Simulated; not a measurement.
Checking a run of the unnamed code on LiNbO2 (P6_3/mmc, 8 atoms in the cell). The aim is a self-consistent single point with DFT, LDA (PW92), plane waves, default PAW files made with PBE.

Cell that was meant: a = 2.9210 Å, b = 2.9210 Å, c = 10.4590 Å, α = 90.00°, β = 90.00°, γ = 120.00°.

Part of the input:

Unnamed-code input:
```yaml
  xc: lda
  pseudopotentials: { kind: paw }
scf:
  occupations: { method: fermi_dirac, width: 0.68 }
output:
  forces: true
  eigenvalues: true
```

Log, with long lists cut:

```
   [... lines left out ...]
PAW frozen core: O, regenerated for the run's functional, and the local potential with it
Initial density: superposition of atomic densities (neutral atoms: chi_scale 0, normalization atom), corrected by the library's trained network
Initial wavefunctions: pseudopotential atomic-orbital guess
Eigensolver: davidson
Functional: x = slater, c = lda
SCF iter   1: F=—  HF=-11520.352485 eV  |F-HF|=—  |Δ(HF+E_count)|=         —  Δρ=1.92e-2  dr2=2.44e-1  ethr=1.77e-3  ⟨swp⟩=5.5  Hψ=4906  notcnv=0
all-band conjugate gradients solve this SCF's bands
preconditioner: auto → Kerker (q_TF=auto, 2.586 Å⁻¹)
SCF iter   2: F=—  HF=-11520.302000 eV  |F-HF|=—  |Δ(HF+E_count)|=   5.05e-2  Δρ=9.02e-3  dr2=5.85e-2  ethr=4.36e-4  ⟨swp⟩=1.0  Hψ=1400  notcnv=0
   [... lines left out ...]
SCF iter   5: F=—  HF=-11520.286610 eV  |F-HF|=—  |Δ(HF+E_count)|=   5.43e-5  Δρ=1.18e-4  dr2=4.21e-5  ethr=4.67e-7  ⟨swp⟩=1.0  Hψ=1176  notcnv=0
SCF iter   6: F=—  HF=-11520.286598 eV  |F-HF|=—  |Δ(HF+E_count)|=   1.29e-5  Δρ=2.99e-5  dr2=1.65e-6  ethr=7.51e-8  ⟨swp⟩=2.1  Hψ=1508  notcnv=0
SCF iter   7: F=-11520.286597 eV  HF=-11520.286597 eV  |F-HF|=1.19e-8  |Δ(HF+E_count)|=   4.26e-7  Δρ=8.89e-6  dr2=6.82e-8  ethr=1.79e-10  ⟨swp⟩=4.1  Hψ=4680  notcnv=0
SCF 1 converged in 7 iterations: F = -11520.286597 eV  dr2 = 6.82e-8
Free energy (F): -11520.286597 eV
Internal energy: -11518.173316 eV  (E = F + TS)
E sigma→0 (E₀):  -11519.229957 eV
Entropy (-TS):   -2.113281 eV (-264.160 meV/atom)
Fermi energy:    13.647403 eV
--- Forces (eV/Å), atoms counted from 1 ---
  atom   1  Li     0.00000000     0.00000000    -0.00000000
  atom   2  Li     0.00000000     0.00000000    -0.00000000
  atom   3  Nb     0.00000000     0.00000000     0.00000000
  atom   4  Nb     0.00000000    -0.00000000     0.00000000
  atom   5  O      0.00000000    -0.00000000    -0.81291726
  atom   6  O      0.00000000     0.00000000    -0.81291726
  atom   7  O     -0.00000000    -0.00000000     0.81291726
  atom   8  O     -0.00000000     0.00000000     0.81291726
--- Stress (GPa, compression-positive) ---
       -2.919088      -0.000000       0.000000
        0.000000      -2.919088       0.000000
        0.000000       0.000000       0.542691
  P = ⅓ Tr σ = -1.7652 GPa (-17.652 kbar)
  The stress holds the Pulay correction. Without it, at fixed plane waves, as pw.x and ABINIT print it: P = -2.5837 GPa
```

Q: Can these results be used? Check the input.

A: The run is not sound. The fault is a smearing width that is far too large. A width of many tenths of an electronvolt moves electrons far across the Fermi level or the gap, and the free energy and its derivatives carry a large smearing term. To fix it, use a width small against the gap or band features. The run converged in 7 iterations without an error; against the sound input the free energy drops by 75.8 meV/atom, the pressure goes from -5.72 to -1.77 GPa and the largest force goes from 0.719 to 0.813 eV/Å.

An input that runs soundly differs in these lines (not the only fix; some lines may just follow from the change or write a value another way):
```diff
-  occupations: { method: fermi_dirac, width: 0.68 }
+  occupations: { method: gaussian, width: 0.1 }
```

With that input, the run converged in 6 iterations: free energy E − TS (on the zero of these files) -11519.6799 eV; top of the valence band (on the code's own zero) 13.44 eV; gap on the k-point mesh 1.61 eV; pressure -5.72 GPa; largest force (vector length) 0.719 eV/Å (DFT, LDA (PW92), plane waves, default PAW files made with PBE).

On the sound input: the starting cell comes from a database of published, mostly measured structures (it also holds non-ambient and calculated ones), without a prior relaxation at this level. With a pressure of about -6 GPa the cell is away from its equilibrium volume at this level. The unnamed code's pressure includes its estimate of the finite-basis (Pulay) stress. Without the estimate this run gives -6.54 GPa.
